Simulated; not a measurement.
Checking a run of the unnamed code on RbMgCO3F (P1, 21 atoms in the cell). The aim is a self-consistent single point with DFT, LDA (PW92), plane waves, default PAW files made with PBE.

Input as run:

Unnamed-code input:
```yaml
# RbMgCO3F
crystal:
  lattice:
    - [9.016000, 0.000000, 0.000000]
    - [-4.508000, 7.808085, 0.000000]
    - [0.000000, 0.000000, 3.940300]
  atoms:
    - { symbol: Rb, position_ang: [-1.724725, 2.964293, -0.008070] }
    - { symbol: Rb, position_ang: [3.451194, -0.029257, 0.006663] }
    - { symbol: Rb, position_ang: [2.753099, 4.828317, 0.015320] }
    - { symbol: Mg, position_ang: [-3.255281, 5.644137, 1.960918] }
    - { symbol: Mg, position_ang: [6.478938, -0.012438, 2.021102] }
    - { symbol: Mg, position_ang: [1.295180, 2.205105, 1.944081] }
    - { symbol: F, position_ang: [1.255230, 2.198593, -0.023193] }
    - { symbol: F, position_ang: [-3.241622, 5.629676, 0.017089] }
    - { symbol: F, position_ang: [6.522652, -0.029796, -0.009500] }
    - { symbol: O, position_ang: [-1.280177, 5.360492, 1.956209] }
    - { symbol: O, position_ang: [0.746106, 6.243259, 1.972341] }
    - { symbol: O, position_ang: [0.484921, 4.034539, 1.997594] }
    - { symbol: O, position_ang: [5.247100, 1.573274, 1.968393] }
    - { symbol: O, position_ang: [5.012657, 3.754151, 1.948979] }
    - { symbol: O, position_ang: [3.257427, 2.485579, 1.963109] }
    - { symbol: O, position_ang: [-0.650410, 1.108100, 1.955197] }
    - { symbol: O, position_ang: [1.284415, -0.002475, 1.971738] }
    - { symbol: O, position_ang: [3.881415, 6.699587, 1.979209] }
    - { symbol: C, position_ang: [-0.006613, 5.203159, 2.007685] }
    - { symbol: C, position_ang: [4.529859, 2.589793, 1.974047] }
    - { symbol: C, position_ang: [0.022657, 0.016584, 1.933348] }
basis:
  ecutrho_ratio: 2
kpoints:
  mp_grid: { grid: [2, 2, 4] }
hamiltonian:
  xc: lda
  pseudopotentials: { kind: paw }
scf:
  occupations: { method: fermi_dirac, width: 0.0073 Ry }
output:
  forces: true
  eigenvalues: true
  stress: true
```

Log, with long lists cut:

```
WARN basis.ecutwfc = 420 eV, the default
WARN basis.ecutrho_ratio = 2 (ecutrho = 840 eV) is below the records' recommended cutoff
   [... lines left out ...]
PAW frozen core: Mg, regenerated for the run's functional, and the local potential with it
PAW frozen core: F, regenerated for the run's functional, and the local potential with it
PAW frozen core: O, regenerated for the run's functional, and the local potential with it
PAW frozen core: C, regenerated for the run's functional, and the local potential with it
Initial density: superposition of atomic densities (neutral atoms: chi_scale 0, normalization atom), corrected by the library's trained network
Initial wavefunctions: pseudopotential atomic-orbital guess
Eigensolver: davidson
Functional: x = slater, c = lda
SCF iter   1: F=—  HF=-23342.452745 eV  |F-HF|=—  |Δ(HF+E_count)|=         —  Δρ=1.41e-2  dr2=4.62e-1  ethr=1.77e-3  ⟨swp⟩=7.3  Hψ=4965  notcnv=0  defer=25
all-band conjugate gradients solve this SCF's bands
preconditioner: auto → Resta (q_TF=auto, 2.446 Å⁻¹)
SCF iter   2: F=—  HF=-23342.309343 eV  |F-HF|=—  |Δ(HF+E_count)|=   1.43e-1  Δρ=4.21e-3  dr2=3.58e-2  ethr=3.21e-4  ⟨swp⟩=2.0  Hψ=2024  notcnv=0  defer=159
   [... lines left out ...]
SCF iter   7: F=—  HF=-23342.295357 eV  |F-HF|=—  |Δ(HF+E_count)|=   3.07e-4  Δρ=1.31e-5  dr2=5.80e-7  ethr=9.87e-9  ⟨swp⟩=2.2  Hψ=1583  notcnv=0  defer=165
SCF iter   8: F=—  HF=-23342.295357 eV  |F-HF|=—  |Δ(HF+E_count)|=   1.22e-8  Δρ=8.09e-6  dr2=1.49e-7  ethr=6.94e-11  ⟨swp⟩=13.6  Hψ=6217  notcnv=0
SCF iter   9: F=-23342.295357 eV  HF=-23342.295357 eV  |F-HF|=2.29e-8  |Δ(HF+E_count)|=   1.12e-8  Δρ=3.85e-6  dr2=3.32e-8  ethr=6.94e-11  ⟨swp⟩=5.0  Hψ=3719  notcnv=0
SCF 1 converged in 9 iterations: F = -23342.295357 eV  dr2 = 3.32e-8
Free energy (F): -23342.295357 eV
Internal energy: -23342.295357 eV  (E = F + TS)
E sigma→0 (E₀):  -23342.295357 eV
Fermi energy:    6.637813 eV
--- Forces (eV/Å), atoms counted from 1 ---
  atom   1  Rb    -0.00775509     0.07075684     0.01428890
  atom   2  Rb    -0.00163376     0.01788265     0.00200802
  atom   3  Rb     0.10976356     0.00855078    -0.01002479
  atom   4  Mg    -0.02788278    -0.41874138     0.22568911
  atom   5  Mg     0.17925633     0.03447144    -0.51071533
  atom   6  Mg    -0.02085604     0.03439454     0.09607404
  atom   7  F     -0.00258632    -0.06024439     0.09211191
  atom   8  F     -0.02496269     0.06589520    -0.25962913
   [... lines left out ...]
  P = ⅓ Tr σ = -1.8465 GPa (-18.465 kbar)
  The stress holds the Pulay correction, which leaves out the density cutoff's part. Without it, at fixed plane waves, as pw.x and ABINIT print it …
settings of this run that can trade accuracy for cost: basis.ecutrho_ratio < 4. Do not mix this run's numbers with those of runs without the same settings …
```

Problem. Can these results be used? Check the input.

Solution. The run is not sound. The fault is a density cutoff or grid that is too coarse. The charge density holds wave vectors up to twice those of the orbitals (four times the energy cutoff), and augmentation charges need more still. To fix it, restore the density cutoff. The run converged in 9 iterations without an error; against the sound input the free energy drops by 2.8 meV/atom, the pressure goes from -2.33 to -1.85 GPa, the largest force moves little (2.329 to 2.332 eV/Å) and the gap on the mesh hardly changes (4.494 to 4.495 eV). The full log also holds (shortened here): “WARN basis.ecutrho_ratio = 2 (ecutrho = 840 eV) is below the records' recommended cutoff”. At a fixed set of plane waves, without the program's Pulay estimate, the pressure is -2.63 GPa against -3.11 GPa.

The sound input it was made from differs as follows (other fixes are possible):
```diff
-basis:
-  ecutrho_ratio: 2
```

With that input, the run converged in 9 iterations: free energy E − TS (on the zero of these files) -23342.2356 eV; top of the valence band (on the code's own zero) 4.30 eV; gap on the k-point mesh 4.49 eV; pressure -2.33 GPa; largest force (vector length) 2.329 eV/Å (DFT, LDA (PW92), plane waves, default PAW files made with PBE).

On the sound input: the starting cell comes from a database of published, mostly measured structures (it also holds non-ambient and calculated ones), without a prior relaxation at this level. Its atoms were displaced at random from the sites of space group no. 189. Forces in this geometry exceed 1 eV/Å. The unnamed code's pressure includes its estimate of the finite-basis (Pulay) stress. Without the estimate this run gives -3.11 GPa.
